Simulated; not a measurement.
An input for (MgO)2/(ScN)10 rock salt (110) superlattice on ScN:

Input:
```yaml
crystal:
  lattice:
    - [3.190084317, 0.0, 0.0]
    - [0.0, 4.511338003, 0.0]
    - [0.0, 0.0, 18.816556789]
  atoms:
    - { symbol: Mg, position: [0.0, 0.0, 0.0] }
    - { symbol: O, position: [0.0, 0.5, 0.0] }
    - { symbol: Mg, position: [0.5, 0.5, 0.0761599] }
    - { symbol: O, position: [0.5, 0.0, 0.0761599] }
    - { symbol: Sc, position: [0.0, 0.0, 0.1566239] }
    - { symbol: N, position: [0.0, 0.5, 0.1566239] }
    - { symbol: Sc, position: [0.5, 0.5, 0.2413919] }
    - { symbol: N, position: [0.5, 0.0, 0.2413919] }
    - { symbol: Sc, position: [0.0, 0.0, 0.3261599] }
    - { symbol: N, position: [0.0, 0.5, 0.3261599] }
    - { symbol: Sc, position: [0.5, 0.5, 0.4109279] }
    - { symbol: N, position: [0.5, 0.0, 0.4109279] }
    - { symbol: Sc, position: [0.0, 0.0, 0.495696] }
    - { symbol: N, position: [0.0, 0.5, 0.495696] }
    - { symbol: Sc, position: [0.5, 0.5, 0.580464] }
    - { symbol: N, position: [0.5, 0.0, 0.580464] }
    - { symbol: Sc, position: [0.0, 0.0, 0.665232] }
    - { symbol: N, position: [0.0, 0.5, 0.665232] }
    - { symbol: Sc, position: [0.5, 0.5, 0.75] }
    - { symbol: N, position: [0.5, 0.0, 0.75] }
    - { symbol: Sc, position: [0.0, 0.0, 0.834768] }
    - { symbol: N, position: [0.0, 0.5, 0.834768] }
    - { symbol: Sc, position: [0.5, 0.5, 0.919536] }
    - { symbol: N, position: [0.5, 0.0, 0.919536] }
basis:
  ecutwfc: 420
  ecutrho_ratio: 4
  xc_grid: 2
kpoints:
  mp_grid: { grid: [10, 7, 2] }
hamiltonian:
  xc: pbe
  dispersion: none
  pseudopotentials: { kind: paw }
scf:
  n_extra_bands: 16
  occupations: { method: fermi_dirac, width: 0.01 }
output:
  forces: true
  stress: true
  eigenstates:
    kpoints:
      - [0, 0, 0]
      - [0, 0, 0.5]
      - [0.5, 0.5, 0]
      - [0.5, 0, 0]
      - [0, 0.5, 0]
    e_range: [-4.0, 6.0]
    localisation: true
relax:
  f_tol: 0.02
  max_steps: 60
  cell: { fix: [a, b, angles], stress_tol: 0.08 }
```

Computed with PBE (plane waves to 420 eV, PAW). No spin–orbit coupling. Its k-point mesh 10×7×2, Fermi–Dirac width 0.01 eV.

### Question
What does the end of the output print (band table and long remarks left out, numbers rounded to eight decimals)?

### Answer
```
SCF converged after 6 iterations
Free energy (F): -30223.767132 eV
Harris-Foulkes:  -30223.767132 eV  (|F-HF|=1.27e-10)
Internal energy: -30223.767132 eV  (E = F + TS)
E sigma→0 (E₀):  -30223.767132 eV
Fermi energy:    11.982364 eV
--- Per-component energies (eV) ---
  E_band       = -1619.154020
  E_kinetic    = 4449.354376
  E_local      = -11370.838876  (includes V_loc(G=0)·N_el)
  E_nonlocal   = 1534.569133
  E_hartree    = 3791.327146
  E_xc         = -1877.701362
  E_vxc        = -2356.082047  (∫ρ·V_xc dr)
  E_paw        = -11715.249198  (= ΣΔE_a)
  E_vpaw       = -1458.816827  (= ΣTr[D̂ρ^β])
  E_aug_tail   = 0.005838  (compensation charges beyond the density's cutoff)
  E_ewald      = -15035.234189
  E_smearing   = 0.000000  (= −TS)
  E_closure    = 0.000000  (closes the sum)
  Σ components = -30223.767132   (vs F -30223.767132, Δ=0.00e0)
--- Forces (eV/Å), atoms counted from 1 ---
  atom   1  Mg     0.00000000    0.00000000    -0.01079801
  atom   2  O      0.00000000     0.00000000     0.00193329
  atom   3  Mg     0.00000000     0.00000000     0.01079801
  atom   4  O      0.00000000    0.00000000    -0.00193329
  atom   5  Sc     0.00000000     0.00000000     0.00090158
  atom   6  N      0.00000000    0.00000000    -0.00815370
  atom   7  Sc     0.00000000     0.00000000     0.00413580
  atom   8  N      0.00000000     0.00000000     0.00136736
  atom   9  Sc     0.00000000    0.00000000    -0.00082113
  atom  10  N      0.00000000    0.00000000    -0.00212547
  atom  11  Sc     0.00000000    0.00000000    -0.00404820
  atom  12  N      0.00000000    0.00000000    -0.00143816
  atom  13  Sc     0.00000000     0.00000000     0.00441343
  atom  14  N      0.00000000     0.00000000     0.00212480
  atom  15  Sc     0.00000000    0.00000000    -0.00441343
  atom  16  N      0.00000000    0.00000000    -0.00212480
  atom  17  Sc     0.00000000     0.00000000     0.00404820
  atom  18  N      0.00000000     0.00000000     0.00143816
  atom  19  Sc     0.00000000     0.00000000     0.00082113
  atom  20  N      0.00000000     0.00000000     0.00212547
  atom  21  Sc     0.00000000    0.00000000    -0.00413580
  atom  22  N      0.00000000    0.00000000    -0.00136736
  atom  23  Sc     0.00000000    0.00000000    -0.00090158
  atom  24  N      0.00000000     0.00000000     0.00815370
  max |Σ_I F_I| component: 2.52e-29 eV/Å
--- Stress (GPa, compression-positive) ---
       -2.213082      0.000000       0.000000
       0.000000      -2.200929      0.000000
        0.000000      0.000000       0.055346
  P = ⅓ Tr σ = -1.4529 GPa (-14.529 kbar)
--- Relaxed structure (5 steps of the walk, 5 accepted, 1 SCFs on fresh bases) ---
  F+E_penalty+E_count = -30223.76713185 eV   max|allowed force component| = 1.080e-2 eV/Å   (the final SCF, on the basis selected at the relaxed cell)
  cell:  # Å, volume = 272.4067 Å³
    - [3.19008432, 0.0, 0.0]
    - [0.0, 4.51133800, 0.0]
    - [0.0, 0.0, 18.92823762]
  atoms:
    - { symbol: Mg, position: [0.0, 0.0, -0.00421390] }
    - { symbol: O, position: [0.0, 0.50000000, -0.00101164] }
    - { symbol: Mg, position: [0.5, 0.50000000, 0.08037381] }
    - { symbol: O, position: [0.5, 0.0, 0.07717155] }
    - { symbol: Sc, position: [0.0, 0.0, 0.16059636] }
    - { symbol: N, position: [0.0, 0.50000000, 0.16100765] }
    - { symbol: Sc, position: [0.5, 0.50000000, 0.24194410] }
    - { symbol: N, position: [0.5, 0.0, 0.24153585] }
    - { symbol: Sc, position: [0.0, 0.0, 0.32816571] }
    - { symbol: N, position: [0.0, 0.50000000, 0.32845947] }
    - { symbol: Sc, position: [0.5, 0.50000000, 0.41119093] }
    - { symbol: N, position: [0.5, 0.0, 0.41089506] }
    - { symbol: Sc, position: [0.0, 0.0, 0.49638198] }
    - { symbol: N, position: [0.0, 0.50000000, 0.49663324] }
    - { symbol: Sc, position: [0.5, 0.50000000, 0.57977794] }
    - { symbol: N, position: [0.5, 0.0, 0.57952668] }
    - { symbol: Sc, position: [0.0, 0.0, 0.66496899] }
    - { symbol: N, position: [0.0, 0.50000000, 0.66526486] }
    - { symbol: Sc, position: [0.5, 0.50000000, 0.74799421] }
    - { symbol: N, position: [0.5, 0.0, 0.74770045] }
    - { symbol: Sc, position: [0.0, 0.0, 0.83421582] }
    - { symbol: N, position: [0.0, 0.50000000, 0.83462406] }
    - { symbol: Sc, position: [0.5, 0.50000000, 0.91556356] }
    - { symbol: N, position: [0.5, 0.0, 0.91515226] }
```

Cost: very roughly 7 core-minutes.
